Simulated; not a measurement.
Model: wurtzite AlN(10-10), 3x2 cell, 3 double layers, lowest double layer fixed; cell 9.3 x 10.0 Å; about 6 Å thick over the host's atoms, 24 atoms held. The numbers are results of PBE-D3(BJ) (plane waves to 420 eV, PAW), not measurements. Sampling: 1x1x1 k points. The slab states were run without spin polarisation. Results hold for this slab, coverage and mesh. No zero-point or entropy terms are included. Each state was relaxed from one prepared geometry.

One TMB a cell is brought to wurtzite AlN(10-10). Relaxed result near the molecule:

```
atom     x (Å)   y (Å)   z (Å)
------  ------  ------  ------
N(3)     1.588   4.348   6.404
N(12)   -0.013   6.845   7.146
Al(13)   0.012   5.085   6.990
Al(14)   1.544   7.419   6.421
N(24)    3.121   1.874   7.223
Al(25)   3.120  10.073   7.012
Al(26)   4.673   2.447   6.434
N(27)    4.664   4.343   6.332
N(36)    3.094   6.830   7.271
Al(37)   3.152   4.987   7.185
Al(38)   4.670   7.412   6.430
N(60)    6.219   6.819   7.179
Al(61)   6.222   5.062   6.968
B(a0)    3.125   6.605   8.883
C(a1)    1.688   6.603   9.645
H(a2)    1.088   7.503   9.455
H(a3)    1.014   5.760   9.407
H(a4)    1.868   6.546  10.731
C(a5)    3.765   4.942   9.230
H(a6)    3.407   3.913   8.947
H(a7)    4.865   4.882   9.205
H(a8)    3.472   4.956  10.284
C(a9)    4.131   7.651   9.598
H(a10)   5.158   7.624   9.207
H(a11)   3.739   8.679   9.440
H(a12)   4.179   7.528  10.691
```

### Question
What is the energy change on arrival against the free TMB and the slab before, and how much of it is dispersion?

### Answer
-1.70 eV (negative: bound); the D3 term gives -0.80 eV of it. Bonds to the surface: N(36)-B(a0) 1.63 Å, Al(37)-B(a0) 2.35 Å, Al(37)-C(a5) 2.13 Å. A bond of the molecule or of the site has already stretched, broken or formed on arrival.

Here TMB is trimethylboron.
